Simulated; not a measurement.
## W on a Pd site (middle of the slab) in a 3x3 cell of the 1x1 (111) surface of fcc Pd

Computed with PBE (plane waves to 420 eV, PAW).

Set-up: 36 atoms, 6.8 Å thick at the start (thin: gaps and levels are the slab's own); mesh 4x4x1; 0.1 eV smearing; dipole correction on; 9 atoms held, the rest relaxed; symmetry of the start imposed; no spin, no spin-orbit, no U.

```
Quantity                                                                               Value
----------------------------------------------------------------------------------  --------
formation energy against fcc Pd, bcc W                                              -1.73 eV
work function of the top face                                                        5.24 eV
change of the work function                                                         0.006 eV
change of the step from the bottom to the top vacuum level, against the clean slab   0.10 eV
energy released by relaxation                                                        0.19 eV
largest move of a host atom                                                           0.08 Å
```
